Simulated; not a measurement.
Starting structure for the (101) surface of anatase TiO2 in its 1x1 cell (cut with top plane O, bottom plane O).

```
CELL_PARAMETERS angstrom
      3.79876     0.00000     0.00000
      1.89938     5.20899     0.00000
      0.00000     0.00000    28.50000
ATOMIC_POSITIONS crystal
  O  0.31197 0.37606 0.33475
  Ti 0.13296 0.73408 0.36037
  O  0.59521 0.80958 0.36578
  O  0.95395 0.09210 0.38600
  Ti 0.41620 0.16760 0.39140
  O  0.23719 0.52562 0.41703
  O  0.44493 0.11014 0.45886
  Ti 0.26592 0.46816 0.48449
  O  0.72817 0.54366 0.48989
  O  0.08691 0.82619 0.51011
  Ti 0.54916 0.90169 0.51551
  O  0.37015 0.25971 0.54114
  O  0.57789 0.84423 0.58297
  Ti 0.39888 0.20225 0.60860
  O  0.86113 0.27775 0.61400
  O  0.21987 0.56027 0.63422
  Ti 0.68212 0.63577 0.63963
  O  0.50311 0.99379 0.66525
```

Calculation: PBE (plane waves to 420 eV, PAW).

Set-up: 18 atoms, O12Ti6, 9.4 Å thick at the start (thin: gaps and levels are the slab's own); mesh 6x4x1; 0.025 eV smearing; dipole correction on; all atoms relaxed; held to the part of the start's symmetry that mesh and held atoms allow; no spin, no spin-orbit, no U.

Question: Which atoms move most when this structure relaxes, how far, and what energy is gained?

Answer: the energy falls by 1.85 eV. Moves over a fifth of the largest (Å, atoms counted from 1):

```json
[
 {"atom": "O1", "Δx": "0.00", "Δy": "0.31", "Δz": "0.01"},
 {"atom": "O18", "Δx": "0.00", "Δy": "-0.31", "Δz": "-0.01"},
 {"atom": "Ti5", "Δx": "0.00", "Δy": "0.19", "Δz": "-0.21"},
 {"atom": "Ti14", "Δx": "0.00", "Δy": "-0.19", "Δz": "0.21"},
 {"atom": "O3", "Δx": "0.00", "Δy": "0.18", "Δz": "-0.19"},
 {"atom": "O16", "Δx": "0.00", "Δy": "-0.18", "Δz": "0.19"},
 {"atom": "Ti2", "Δx": "0.00", "Δy": "0.05", "Δz": "0.20"},
 {"atom": "Ti17", "Δx": "0.00", "Δy": "-0.05", "Δz": "-0.20"},
 {"atom": "O4", "Δx": "0.00", "Δy": "0.18", "Δz": "-0.06"},
 {"atom": "O15", "Δx": "0.00", "Δy": "-0.18", "Δz": "0.06"},
 {"atom": "O6", "Δx": "0.00", "Δy": "0.16", "Δz": "0.07"},
 {"atom": "O13", "Δx": "0.00", "Δy": "-0.16", "Δz": "-0.07"},
 {"atom": "Ti8", "Δx": "0.00", "Δy": "-0.05", "Δz": "0.15"},
 {"atom": "Ti11", "Δx": "0.00", "Δy": "0.05", "Δz": "-0.15"},
 {"atom": "O7", "Δx": "0.00", "Δy": "0.07", "Δz": "-0.04"},
 {"atom": "O12", "Δx": "0.00", "Δy": "-0.07", "Δz": "0.04"}
]
```

Path of the relaxation:

| step | E − E_final (eV) | largest force component (eV/Å) |
|---|---|---|
| 1 | 1.855 | 3.722 |
| 2 | 0.607 | 1.900 |
| 3 | 0.202 | 1.037 |
| 4 | 0.159 | 1.101 |
| 7 | 0.003 | 0.065 |
| 8 | 0.000 | 0.024 |
| 9 | 0.000 | 0.026 |
| 10 | 0.000 | 0.010 |
